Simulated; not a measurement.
The reference is MgTe in the zinc blende structure (space group F-43m, No. 216).

```
CELL_PARAMETERS angstrom
      0.00000     3.25469     3.25469
      3.25469     0.00000     3.25469
      3.25469     3.25469     0.00000
ATOMIC_POSITIONS crystal
  Mg 0.00000 0.00000 0.00000
  Te 0.25000 0.25000 0.25000
```

Cartesian axes are those of the cell as printed.

Method: PBE (plane waves to 420 eV, PAW, without spin-orbit coupling).

Now apply this change: tensor shear ε_xy = +1.14 % (engineering shear γ = 0.0228); the atoms relax in the strained cell.

**Question.** Predict the stress tensor and what it implies for the stiffness.

**Answer.** Stress of the strained cell less that of the base (GPa, compression positive):
```
   0.00   -0.40    0.00
  -0.40    0.00    0.00
   0.00    0.00   -0.01
```

Then −Δσ/γ with γ = 2ε = 0.0228 gives relaxed-ion elastic constants: C66 ≈ 17 GPa.

No phonon test of stability was made.

The program is a code for electronic structure.
